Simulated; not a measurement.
Model: wurtzite AlN(10-10), 3x2 cell, 3 double layers, lowest double layer fixed; cell 9.3 x 10.0 Å; two cation sites carry OH and two anion sites H; about 6 Å thick over the host's atoms, 24 atoms held. Computed with PBE-D3(BJ) (plane waves to 420 eV, PAW). k mesh 1 x 1 x 1. The slab states were run without spin polarisation. A thicker slab, a larger cell or a denser mesh can move such energies by a tenth of an eV or more. No zero-point or entropy terms are included. Each state was relaxed from one prepared geometry.

End state of this step: H2O attacks the fragment of TDMAZ (once exchanged) and HNMe2 forms. Atoms near the product:

```
atom     x (Å)   y (Å)   z (Å)
------  ------  ------  ------
N(24)    3.116   1.887   7.186
Al(25)   3.105   0.140   6.954
Al(26)   4.669   2.488   6.417
Al(37)   3.120   4.889   7.255
N(39)    4.667  -0.651   6.368
N(48)    6.224   1.888   7.181
Al(49)   6.228   0.151   6.919
O(72)    2.999   4.593   9.006
O(74)    6.081   4.704   9.026
H(75)    5.767   3.845   9.404
Zr(a0)   1.832   5.460  10.206
N(a1)   -0.037   4.784   9.295
C(a2)   -0.348   3.453   9.877
H(a3)    0.203   2.681   9.328
H(a4)   -0.092   3.420  10.951
H(a5)   -1.421   3.244   9.768
C(a6)   -0.761   5.845  10.038
H(a7)   -0.445   5.892  11.111
H(a8)   -0.592   6.811   9.538
H(a9)   -1.844   5.626  10.039
N(a10)   2.531   7.437  10.209
C(a11)   3.925   7.557  10.609
H(a12)   4.049   8.083  11.572
H(a13)   4.402   6.567  10.686
H(a14)   4.509   8.123   9.851
C(a15)   1.925   8.711   9.946
H(a16)   1.904   9.378  10.828
H(a17)   2.498   9.288   9.168
H(a18)   0.903   8.588   9.562
N(a28)   4.879   2.638  10.464
C(a29)   5.059   3.161  11.805
H(a30)   6.060   2.894  12.175
H(a31)   4.998   4.257  11.785
H(a32)   4.326   2.765  12.544
C(a33)   4.931   1.191  10.398
H(a34)   4.702   0.887   9.370
H(a35)   5.945   0.840  10.646
H(a36)   4.220   0.691  11.087
O(b0)    2.062   4.669  11.994
H(b1)    4.019   2.990  10.032
H(b2)    2.756   4.220  12.494
```

Task: What energy does it take to move HNMe2 into the gas, one a cell, with the surface relaxed behind it, and what are its closest contacts before it leaves?

Result: 0.69 eV. Its closest contacts to the rest of the cell: N(a28)...H(75) 1.84 Å, H(b1)...H(75) 2.04 Å, H(a32)...H(b2) 2.14 Å.

Here TDMAZ is Zr(NMe2)4; HNMe2 is dimethylamine.
